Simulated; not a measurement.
Structure of amorphous Si₁₀₀ (periodic cell):

```xyz
100
Lattice="12.5984 -0.0094 0.1756 -0.0094 12.8597 -0.1876 0.1756 -0.1876 12.6271" Properties=species:S:1:pos:R:3 pbc="T T T"
Si    10.1806     0.7288     8.7560
Si     4.5135     2.5534     4.5104
Si     1.0606    12.1631     5.7201
Si     1.4962     6.9731    11.3133
Si     3.6648     0.5431     3.5555
Si     1.4525     1.2267     0.3261
Si     1.5320     5.5832     0.8300
Si     3.5609     5.7001     8.1222
Si    10.2976    11.3975     0.8517
Si     6.6964     8.6465     2.9725
Si     3.5264     6.0573     2.0881
Si    11.4551     0.0473     6.7869
Si    10.9705    -0.1105    11.9404
Si     4.1929     9.3681    10.9803
Si     7.1316     6.1059     0.2872
Si    11.1274     6.2768     6.1586
Si     5.4921     3.5145     9.7231
Si     6.5204     8.8754    10.9142
Si     3.5251     5.7916    10.6769
Si     4.3121    11.6067     4.8216
Si     7.3982     8.5254     0.5205
Si     8.2098     1.6613     7.7922
Si     4.9881     5.8769     6.1929
Si     7.1024    12.4199     2.0721
Si     1.0474     3.3142    12.5728
Si     3.0096    10.9260    -0.0293
Si     4.3468    11.0289     8.1956
Si    10.4830     4.0614     6.6251
Si     8.4541     4.7071    11.1812
Si    12.1309     6.3566    10.1270
Si     7.4640    11.1218    10.9495
Si     1.5287     4.7643     5.0415
Si     2.6884     3.5111    10.8296
Si     2.9534     8.1783     3.1241
Si     0.0346     0.7667     2.2048
Si     8.3419     4.0426     7.5495
Si    11.5500     9.3652    12.5934
Si     7.0010     4.7975     5.7553
Si     8.0191    10.9337     0.5180
Si     4.6141     9.8488     3.1843
Si     4.7665     3.1968    11.9911
Si     3.4501     2.0270     6.6553
Si     6.7776     1.5614     9.6251
Si     1.3842     0.8031     4.1005
Si    11.1208     3.9374     0.1036
Si    12.4247     7.1230     7.9037
Si     2.9793    12.6291     7.0258
Si     1.1176     9.2989    -0.0706
Si     6.8021     7.3930     9.0283
Si     5.9438     1.6977     0.4023
Si     0.8182    10.4121     9.2462
Si     7.6038     6.6783     4.2722
Si     1.8712    12.5443     9.2522
Si     8.6059    10.3833     8.1457
Si     7.8533     0.7922     5.6282
Si     6.4300    10.3764     7.2349
Si     1.7874     6.3994     6.7197
Si     9.8451     7.6768    12.4394
Si     9.5723    11.7026     9.9527
Si    10.4011    10.6830     6.7026
Si     8.8048     1.3475     2.0080
Si    11.9616     9.8217     3.7091
Si     0.3455     0.8397    10.8940
Si    12.0824     2.4626     7.3356
Si     5.5753     8.0553     7.1433
Si     6.8256     2.7249     4.6606
Si     6.6071    11.6462     5.2839
Si    10.3475     7.9131    10.0995
Si     9.8604     1.8361    12.5795
Si     9.2135     7.5814     5.8099
Si    10.3423     3.8935     4.2620
Si     3.7591     4.8547     4.2110
Si    11.2882    10.0600    10.3667
Si     4.8100     5.6343     0.0788
Si     4.6848    11.8641     1.8327
Si    12.2846     9.4780     7.5830
Si     2.4583     8.3067     5.4754
Si     8.3060     3.4081     3.0087
Si     7.8398     2.4321    11.5621
Si     5.8668     0.0194    11.1428
Si    10.0841     0.2843     4.8395
Si    11.6674     2.3554     9.6609
Si    12.3691     6.5586     2.1637
Si     8.8828     8.0466     8.2029
Si     3.7870    11.8074    10.4675
Si     7.1727     5.0994     9.3077
Si    10.7910     1.8469     3.2865
Si     7.9007    10.5707     3.6604
Si     3.4513     8.9221     7.5548
Si    11.1967    11.8774     2.9451
Si    12.1209     5.4780     4.1921
Si    10.8036     4.4122    10.5505
Si     3.4762     3.4072     8.5472
Si     9.8378     9.5906     4.7077
Si     8.3240     5.5988     2.2670
Si     2.3514     8.5883     9.6471
Si     0.8308     8.6276     2.1605
Si    10.3587     5.9754     1.0999
Si     0.7636     9.8920     5.3730
Si     1.3605     2.5470     5.7242
```

Computed with PBE, scalar-relativistic without spin-orbit coupling (plane waves to 420 eV, PAW).

The cell was made by melting and quenching with the CHGNet potential and then relaxed with DFT. The hot cell started wider than the set density and was brought back towards it in steps. It is the lowest in DFT energy of 4 quenches. It is a model cell: composition and starting density were chosen by hand, and all elements were melted together. No dispersion term was used. A short ab initio anneal came between quench and relaxation. Its density started from a set value of 2.23 and ended at 2.28 g/cm³. The quench (nominally 44 K/ps over its main leg) was far faster than any real one, so the model tends to hold more defects than a real film. Values belong to this one cell and scatter from quench to quench. Volume and shape were free in the relaxation.

Bonds are counted up to Si-Si 2.70 Å.

**Question.** Give the coordination numbers, mean bond lengths and angles.

**Answer.** 
```json
{
 "Mean coordination of Si": "4.02 (3 with 3, 92 with 4, 5 with 5)",
 "Mean Si-Si bond": "2.393 Å (spread 0.062 Å, 201 counted)",
 "Bond angle at Si": "mean 108.2°, spread 15.8°"
}
```

**Question.** Which atoms depart from the most common coordination of their element?

**Answer.** Si4 has 5 (Si19 2.43 Å, Si30 2.47 Å, Si96 2.47 Å, Si48 2.48 Å, Si7 2.67 Å); Si6 has 3 (Si25 2.38 Å, Si35 2.40 Å, Si63 2.43 Å); Si12 has 5 (Si81 2.39 Å, Si3 2.44 Å, Si1 2.44 Å, Si60 2.46 Å, Si64 2.56 Å); Si20 has 3 (Si67 2.34 Å, Si5 2.40 Å, Si40 2.42 Å; Si47 at 2.77 Å just beyond); Si21 has 5 (Si15 2.45 Å, Si58 2.47 Å, Si39 2.49 Å, Si18 2.53 Å, Si10 2.55 Å); Si50 has 3 (Si41 2.40 Å, Si80 2.42 Å, Si79 2.44 Å); Si59 has 5 (Si31 2.40 Å, Si73 2.41 Å, Si1 2.41 Å, Si54 2.44 Å, Si13 2.50 Å); Si85 has 5 (Si80 2.38 Å, Si53 2.39 Å, Si26 2.46 Å, Si27 2.47 Å, Si14 2.53 Å).
